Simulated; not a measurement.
Reference: Au (Fm-3m), PBEsol, DFPT electron-phonon coupling, linearised Boltzmann equation (plane waves, PAW, scalar-relativistic); geometry: relaxed with this functional, without spin-orbit coupling.

Space group Fm-3m (No. 225); a = b = c = 4.083 Å, α = β = γ = 90.00°

| atom | site | symmetry | x | y | z |
|---|---|---|---|---|---|
| Au | 4a | m-3m | 0.0000 | 0.0000 | 0.0000 |
(The calculation used a cell of 1 atom; values per cell refer to that cell.)

- resistivity at 300 K = 2.4 μΩ·cm
- electron-phonon coupling λ = 0.169
- logarithmic mean phonon energy = 9.1 meV

**Question.** Replace Au by Ag on the same sites and relax. What happens?

**Answer.** Ag (Fm-3m): volume per atom 17.0 to 16.6 Å³; resistivity at 300 K falls (2.4 μΩ·cm to 1.64 μΩ·cm); electron-phonon coupling λ falls (0.169 to 0.124); logarithmic mean phonon energy rises (9.1 meV to 12.7 meV).

**Question.** Swap Au for Cu, keeping the structure type. How do these values move?

**Answer.** Cu (Fm-3m): volume per atom 17.0 to 11.3 Å³; resistivity at 300 K falls (2.4 μΩ·cm to 1.66 μΩ·cm); electron-phonon coupling λ falls (0.169 to 0.119); logarithmic mean phonon energy rises (9.1 meV to 19.1 meV).

**Question.** Replace Au by Ca on the same sites and relax. What happens?

**Answer.** Ca (Fm-3m): volume per atom 17.0 to 40.5 Å³; resistivity at 300 K rises (2.4 μΩ·cm to 9.7 μΩ·cm); electron-phonon coupling λ falls (0.169 to 0.144); logarithmic mean phonon energy rises (9.1 meV to 11.5 meV).

Moves up to 10 % count as about the same. Metals; harmonic phonons alone scatter; means over directions. Halving the electron mesh moves these values by up to 7 %; q meshes are mostly untested. Some of the runs warned that the eigensolver left states short of its tolerance. Spin-orbit coupling is left out.

The missing spin-orbit coupling matters most for Au (Fm-3m).
